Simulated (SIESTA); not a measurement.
**Input and output of a self-consistent single point for LaBr₂ (P6_3/mmc, 6 atoms in the cell) (SIESTA)**

Method: GGA PBEsol, numerical atomic orbitals DZP, PseudoDojo PBEsol standard norm-conserving potentials (rewritten from UPF to PSML) (SIESTA 5.4.2).

The input file:

```
# files in the folder: La.psml Br.psml (PseudoDojo PBEsol standard)
SystemName  LaBr2
SystemLabel siesta

NumberOfAtoms                6
NumberOfSpecies              2
%block ChemicalSpeciesLabel
  1 57 La
  2 35 Br
%endblock ChemicalSpeciesLabel
LatticeConstant              1.0 Ang
%block LatticeVectors
     4.129434000    0.000000000    0.000000000
    -2.064717000    3.576194000    0.000000000
     0.000000000    0.000000000   15.239150000
%endblock LatticeVectors
AtomicCoordinatesFormat      Bohr
%block AtomicCoordinatesAndAtomicSpecies
     0.000000000    0.000000000   21.598364904  1
     0.000000000    0.000000000    7.199454968  1
    -0.000003902    4.505353738    3.577841141  2
     3.901753557    2.252673490   25.219978731  2
     3.901753557    2.252673490   17.976751077  2
    -0.000003902    4.505353738   10.821068795  2
%endblock AtomicCoordinatesAndAtomicSpecies

XC.functional                GGA
XC.authors                   PBEsol
PAO.BasisSize                DZP
PAO.EnergyShift              0.005 Ry
MeshCutoff                   350 Ry
%block kgrid.MonkhorstPack
    5   0   0  0.0
    0   5   0  0.0
    0   0   2  0.0
%endblock kgrid.MonkhorstPack
OccupationFunction           FD
ElectronicTemperature        10 K

MaxSCFIterations             150
SCF.Mixer.Method             Pulay
SCF.Mixer.Weight             0.25
SCF.Mixer.History            8
SCF.DM.Tolerance             1.0E-05
Diag.ParallelOverK           true
WriteForces                  true
Charge.Mulliken              end
```

Output (repeated stretches shortened):

```
reinit: Reading from file input.fdf

reinit: System Name: LaBr2
reinit: System Label: siesta

coor:   Atomic-coordinates input format  =     Cartesian coordinates
coor:                                            (in Bohr units)

siesta: Atomic coordinates (Bohr) and species
siesta:      0.00000   0.00000  21.59836  1        1
siesta:      0.00000   0.00000   7.19945  1        2
siesta:     -0.00000   4.50535   3.57784  2        3
siesta:      3.90175   2.25267  25.21998  2        4
siesta:      3.90175   2.25267  17.97675  2        5
siesta:     -0.00000   4.50535  10.82107  2        6

siesta: System type = bulk

initatomlists: Number of atoms, orbitals, and projectors:      6    90   136

siesta: ******************** Simulation parameters ****************************
redata: Spin configuration                          = none
redata: Time-Reversal Symmetry                      = T
redata: Number of Atomic Species                    =        2
redata: Mesh Cutoff                                 =   350.0000 Ry
redata: Net charge of the system                    =     0.0000 |e|
redata: Min. number of SCF Iter                     =        0
redata: Max. number of SCF Iter                     =      150
redata: SCF convergence failure will abort job
redata: SCF mix quantity                            = Hamiltonian
redata: Mix DM or H after convergence               =   F
redata: Recompute H after scf cycle                 =   F
redata: Mix DM in first SCF step                    =   T
redata: No kicks to SCF
redata: DM Mixing Weight for Kicks                  =     0.5000
redata: Require Harris convergence for SCF          =   F
redata: Harris energy tolerance for SCF             =     0.000100 eV
redata: Require DM convergence for SCF              =   T
redata: DM tolerance for SCF                        =     0.000010
redata: Require EDM convergence for SCF             =   F
   [... lines left out ...]
diag: Parallel distribution                         =     1 x     1
diag: Used triangular part                          = Lower
diag: Absolute tolerance                            =  0.100E-15
diag: Orthogonalization factor                      =  0.100E-05
diag: Memory factor                                 =  1.0000

superc: Internal auxiliary supercell:     7 x     7 x     3  =     147
superc: Number of atoms, orbitals, and projectors:    882  13230  19992

                        Single-point calculation

superc: Internal auxiliary supercell:     7 x     7 x     3  =     147
superc: Number of atoms, orbitals, and projectors:    882  13230  19992

outcell: Unit cell vectors (Ang):
        4.129434    0.000000    0.000000
       -2.064717    3.576194    0.000000
        0.000000    0.000000   15.239150

outcell: Cell vector modules (Ang)   :    4.129434    4.129433   15.239150
outcell: Cell angles (23,13,12) (deg):     90.0000     90.0000    120.0000
outcell: Cell volume (Ang**3)        :    225.0465
new_DM -- step:     1
Initializing Density Matrix...

Attempting to read DM from file... Failed...
DM filled with atomic data:

InitMesh: MESH = 48 x 48 x 180 = 414720
InitMesh: Mesh cutoff (required, used) =   350.000   385.590 Ry

stepf: Fermi-Dirac step function
        iscf     Eharris(eV)        E_KS(eV)     FreeEng(eV)     dDmax    Ef(eV) dHmax(eV)
   scf:    1    -3627.975444    -3629.291467    -3629.291599  1.649239 -3.900096  1.141115
   scf:    2    -3629.461494    -3629.382277    -3629.382408  0.035441 -3.934186  0.786850
   scf:    3    -3629.459043    -3629.427291    -3629.427423  0.046922 -4.006800  0.190125
   scf:    4    -3629.431240    -3629.429437    -3629.429568  0.010181 -4.028631  0.045178
   scf:    5    -3629.429951    -3629.429730    -3629.429861  0.003755 -4.034529  0.004884
   scf:    6    -3629.429753    -3629.429742    -3629.429874  0.000993 -4.033055  0.000959
   scf:    7    -3629.429742    -3629.429742    -3629.429874  0.000015 -4.033061  0.000429
   scf:    8    -3629.429742    -3629.429742    -3629.429874  0.000018 -4.033109  0.000188
   scf:    9    -3629.429742    -3629.429742    -3629.429874  0.000030 -4.033079  0.000010
   scf:   10    -3629.429742    -3629.429742    -3629.429874  0.000003 -4.033074  0.000014
SCF Convergence by DM+H criterion
max |DM_out - DM_in|         :     0.0000025671
max |H_out - H_in|      (eV) :     0.0000142575
SCF cycle converged after 10 iterations

Using DM_out to compute the final energy and forces

siesta: E_KS(eV) =            -3629.4297

siesta: E_KS - E_eggbox =     -3629.4297

siesta: Atomic forces (eV/Ang):
     1   -0.000008    0.000008   -0.000000
     2    0.000008   -0.000008    0.000000
     3   -0.000005    0.000004    0.077428
     4    0.000005   -0.000004   -0.077428
     5    0.000005   -0.000004    0.077428
     6   -0.000005    0.000004   -0.077428
   Tot    0.000000   -0.000000    0.000000
   Max    0.077428
   Res    0.036500    sqrt( Sum f_i^2 / 3N )
   Max    0.077428    constrained

Stress tensor Voigt[x,y,z,yz,xz,xy] (kbar):       10.57       10.57       13.74       -0.00        0.00        0.00
(Free)E + p*V (eV/cell)    -3631.0630
Target enthalpy (eV/cell)    -3629.4299

siesta: Program's energy decomposition (eV):
siesta: Ebs     =      -785.470177
siesta: Eions   =      5636.567120
siesta: Ena     =      1612.813785
siesta: Ekin    =       914.071730
siesta: Enl     =       466.140023
siesta: Eso     =         0.000000
siesta: Edftu   =         0.000000
siesta: DEna    =        26.179386
siesta: DUscf   =         0.272997
siesta: DUext   =         0.000000
siesta: Ex      =      -921.259538
siesta: Ec      =       -91.081004
siesta: Exc     =     -1012.340542
siesta: Eharris =     -3629.429742
siesta: Etot    =     -3629.429742
siesta: FreeEng =     -3629.429874

siesta: Atomic forces (eV/Ang):
siesta:      1   -0.000008    0.000008   -0.000000
siesta:      2    0.000008   -0.000008    0.000000
siesta:      3   -0.000005    0.000004    0.077428
siesta:      4    0.000005   -0.000004   -0.077428
siesta:      5    0.000005   -0.000004    0.077428
siesta:      6   -0.000005    0.000004   -0.077428
siesta: ----------------------------------------
siesta:    Tot    0.000000   -0.000000    0.000000

siesta: Stress tensor (static) (eV/Ang**3):
siesta:     0.006596    0.000001   -0.000000
siesta:     0.000001    0.006597   -0.000000
siesta:     0.000000   -0.000000    0.008577

   [... lines left out ...]
siesta: Cell volume =        225.046542 Ang**3
   [... lines left out ...]
siesta:         -11.62658923        -10.21808976  kBar

mulliken: Atomic and Orbital Populations:

Species: La
Atom  Qatom  Qorb
               5s      6s      6s      5py     5pz     5px     6py     6pz
               6px     5dxy    5dyz    5dz2    5dxz    5dx2-y2 5dxy    5dyz
               5dz2    5dxz    5dx2-y2
   1 10.792   1.973   0.393  -0.003   1.968   1.986   1.968   0.235   0.223
              0.235   0.493   0.249   0.368   0.249   0.493  -0.064   0.039

              0.012   0.039  -0.064
   2 10.792   1.973   0.393  -0.003   1.968   1.986   1.968   0.235   0.223
              0.235   0.493   0.249   0.368   0.249   0.493  -0.064   0.039

              0.012   0.039  -0.064

Species: Br
Atom  Qatom  Qorb
               4s      4s      4py     4pz     4px     4py     4pz     4px
               4Pdxy   4Pdyz   4Pdz2   4Pdxz   4Pdx2-y2
   3  7.104   1.769   0.085   1.664   1.831   1.664   0.050  -0.074   0.050
              0.012   0.015   0.011   0.015   0.012
   4  7.104   1.769   0.085   1.664   1.831   1.664   0.050  -0.074   0.050
   [... 5 lines left out ...]

mulliken: Qtot =       50.000

Mulliken Atomic Populations:
Atom #   charge [q] valence [e]  Species
     1     0.207985   10.792015  La
     2     0.207985   10.792015  La
     3    -0.103993    7.103993  Br
     4    -0.103993    7.103993  Br
     5    -0.103993    7.103993  Br
     6    -0.103993    7.103993  Br
 Total     0.000000
```

The run converged in 10 iterations. It was done without spin polarisation, so the energy, forces and stress are those of a non-magnetic state. Divalent La has one 5d electron that can carry a moment, and no magnetic state was tried, so this need not be the ground state.

The starting cell comes from a database of computed structures (which also holds hypothetical and non-ambient phases and stackings), without a prior relaxation at this level. Its lattice was rescaled by a random factor within 2.5 % of one. Values carry the incompleteness of an atom-centred basis.

Cost on one core of a shared machine: roughly 50 s.
